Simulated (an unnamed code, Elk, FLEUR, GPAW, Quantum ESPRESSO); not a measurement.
NbAs (I4_1md, 4 atoms in the cell) computed with different codes at matched settings

Self-consistent single point, at a second geometry (lattice scaled by 0.98). First geometry:

```xyz
4
Lattice="-1.7333 1.7333 5.9050 1.7333 -1.7333 5.9050 1.7333 1.7333 -5.9050" Properties=species:S:1:pos:R:3 pbc="T T T"
Nb     0.0000     0.0000     8.8542
Nb     1.7333     0.0000     5.9017
As     0.0000     0.0000     1.9756
As     0.0000     1.7333     4.9281
```

Shared settings, as the unnamed code writes them: kpoints.mp_grid.grid = 8 8 8; scf.occupations.method = fermi_dirac; scf.occupations.width = 0.05 eV. Potentials and cutoffs stand in the table.

| code | model | ΔF from the first geometry (meV/atom) | pressure (GPa) | largest force (eV/Å) | cutoff |
|---|---|---|---|---|---|
| GPAW | PBE, GPAW PAW datasets PBE (gpaw-data 1.0.1) | 33.2 | 11.00 | 0.067 | 550 eV |
| Elk | PBE, all-electron FP-LAPW, Elk's shipped species files, default APW+lo basis | 38.3 | – | – | default |
| Quantum ESPRESSO | PBE, GBRV 1.5 ultrasoft (PBE) pseudopotentials | 39.0 | 11.95 | 0.066 | 40 Ry |
| unnamed code | PBE, default PAW files | 35.0 | 11.31 | 0.068 | 420 eV |
| FLEUR | PBE, all-electron FLAPW (FLEUR), scalar-relativistic valence | 41.1 | – | – | Kmax 4.3 1/bohr |

Size of the force on each atom (eV/Å): Sizes of forces hide their directions.

```csv
code,Nb1,Nb2,As3,As4
GPAW,0.067,0.067,0.059,0.059
Quantum ESPRESSO,0.066,0.066,0.066,0.066
unnamed code,0.068,0.068,0.068,0.068
```

A dash marks a value that a program does not give, or that is left out as unsure.

On the unnamed code's run: spin polarisation is off.

The spread over the programs that give each value: ΔF from the first geometry within 7.9 meV/atom; pressure within 0.95 GPa; largest force within 0.002 eV/Å.

Elk and FLEUR treat all electrons, but the usual bases taken here (sphere radii, linearisation, local orbitals, empty states) were not tested for convergence, so the values are no reference for the others. The unnamed code's pressure is given at a fixed set of plane waves, as the other plane-wave codes print theirs; with its correction for the finite basis it is 11.34 GPa.

The starting cell comes from a database of computed structures (which also holds hypothetical and non-ambient phases and stackings), without a prior relaxation at this level. For this run, on top of that: lattice scaled by 0.98.

Left out of this page: SIESTA (unsound by tests on forces, stress, charge or solver warnings).

Keys are those of the unnamed code.
